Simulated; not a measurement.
The parent structure is HfO2 in the fluorite structure (space group Fm-3m, No. 225; a = 5.098 Å). Axes: x, y, z lie along the cube axes.

Structures relaxed with DFT with PBE, PAW potentials and a 420 eV plane-wave cutoff, no spin-orbit coupling, earlier PAW set.

Base:

Simulated powder pattern, Cu Kα1, λ = 1.54056 Å (kinematic, ideal powder, no thermal factors, no anomalous dispersion; the 10 strongest lines at most, above 2 %, up to 2θ = 90°):

| 2θ (°) | I/Imax (%) | hkl |
|---|---|---|
| 30.34 | 100 | (111) |
| 35.18 | 34 | (200) |
| 50.60 | 51 | (220) |
| 60.15 | 45 | (311) |
| 63.12 | 9.7 | (222) |
| 74.37 | 7.8 | (400) |
| 82.38 | 19 | (331) |
| 85.02 | 14 | (420) |

Now apply this change: uniaxial strain ε_yy = +1.30 %, all other strain components held at zero, atoms relaxed at fixed cell.

**Question.** How do the reflections move or split?

**Answer.** 
Simulated powder pattern, Cu Kα1, λ = 1.54056 Å (kinematic, ideal powder, no thermal factors, no anomalous dispersion; the 10 strongest lines at most, above 2 %, up to 2θ = 90°):

```csv
2θ (°),I/Imax (%),hkl
30.21,100,(111)
34.71,12,(020)
35.18,22,(200)
50.25,34,(220)
50.60,17,(202)
59.45,15,(131)
60.07,30,(311)
62.82,9.7,(222)
81.78,13,(331)
82.32,6.3,(313)
```

The indices refer to the base's conventional cell; one index is shown for lines that coincide. The space group is now I4/mmm (No. 139).

Whether these cells are dynamically stable was not tested. This is not the structure that HfO2 has at room temperature and ambient pressure.
